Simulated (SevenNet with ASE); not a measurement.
Molecular dynamics of GeSi melt or glass, 64 atoms, at 1350 K and 0 GPa, brought to that temperature within a few picoseconds.

Model: machine-learned potential SevenNet-0 (11 Jul 2024), trained on MPtrj (PBE and PBE+U); code SevenNet with ASE.

**Question.** Predict the state found, the first peak of g(r), Ge-Si, the mean frequency of the vibrational (phonon) density of states, the self-diffusion coefficient of Si (not corrected for cell size).

**Answer.** state found: liquid; first peak of g(r), Ge-Si: 2.57 Å, height 2.1; mean frequency of the vibrational (phonon) density of states: 3.8 THz; self-diffusion coefficient of Si (not corrected for cell size): (2.0 ± 0.4) × 10^-4 cm²/s.

Caution: a run this short can hold a crystal over, or a liquid under, the potential's own melting point, which these runs don't give.
